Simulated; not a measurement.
Consider a 16-atom cell of (Ca,Cd)S started in the rock salt structure, site fractions Ca 0.750, Cd 0.250, short-range order -0.11 among the nearest mixed sites of the first mixed sublattice (0 is random, a negative value favours unlike neighbours), space group Cmmm at the end, an ordered arrangement that its symmetry holds. Its start:

```yaml
crystal:
  lattice:
    - [-0.00116, 5.66637, 5.66776]
    - [5.66660, 0.00000, 5.66660]
    - [5.66776, 5.66637, -0.00116]
  atoms:
    - { symbol: Cd, position: [0.00000, 0.00000, 0.00000] }
    - { symbol: Ca, position: [0.00000, 0.00000, 0.50000] }
    - { symbol: Ca, position: [0.00000, 0.50000, 0.00000] }
    - { symbol: Ca, position: [0.00000, 0.50000, 0.50000] }
    - { symbol: Ca, position: [0.50000, 0.00000, 0.00000] }
    - { symbol: Cd, position: [0.50000, 0.00000, 0.50000] }
    - { symbol: Ca, position: [0.50000, 0.50000, 0.00000] }
    - { symbol: Ca, position: [0.50000, 0.50000, 0.50000] }
    - { symbol: S, position: [0.25331, 0.24669, 0.25331] }
    - { symbol: S, position: [0.25000, 0.24383, 0.75000] }
    - { symbol: S, position: [0.24669, 0.75331, 0.24669] }
    - { symbol: S, position: [0.25000, 0.75617, 0.75000] }
    - { symbol: S, position: [0.75000, 0.24383, 0.25000] }
    - { symbol: S, position: [0.75331, 0.24669, 0.75331] }
    - { symbol: S, position: [0.75000, 0.75617, 0.25000] }
    - { symbol: S, position: [0.74669, 0.75331, 0.74669] }
```

Calculation: PBE (plane waves to 420 eV, PAW). No spin–orbit coupling; PBE gaps are too small against experiment. Its k-point mesh 4×4×4, Fermi–Dirac width 0.01 eV.

Question: Predict the alloy's volume, bond lengths and gap.

Answer: 
```
Item                                                                                            Result
--------------------------------------------------------  --------------------------------------------
volume per atom                                                                               22.68 Å³
Ca–S bonds (within 1.22 times the sum of covalent radii)  2.839 Å on average, from 2.829 to 2.861 (36)
Cd–S bonds (within 1.22 times the sum of covalent radii)  2.806 Å on average, from 2.798 to 2.822 (12)
PBE gap over the mesh and listed points off it                                                 2.25 eV
```
